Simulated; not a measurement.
Consider AlAs in the zinc blende structure (space group F-43m, No. 216; a = 5.675 Å).

Levels (PAW): PBEsol (420 eV, scalar-relativistic without spin-orbit coupling); HSE06 (420 eV, without spin-orbit coupling).

Its gap is 1.34 eV with PBEsol and 2.09 eV with HSE06.

It is then changed as follows: full substitution As → N; the structure is relaxed again.

With PBEsol the gap becomes 3.19 eV.

Question: If the HSE06 correction stayed the same, what would the HSE06 gap be, and what does the HSE06 run give?

Answer: A rigid correction of +0.75 eV gives 3.94 eV. The HSE06 run gives 4.55 eV, so the correction itself changes by +0.61 eV.

Single points use the geometry relaxed with PBEsol. The hybrid gap comes from the SCF mesh plus the semilocal run's edge points and a few special points and is an upper bound. No phonon test of stability was made. This is not the structure that AlN has at room temperature and ambient pressure.
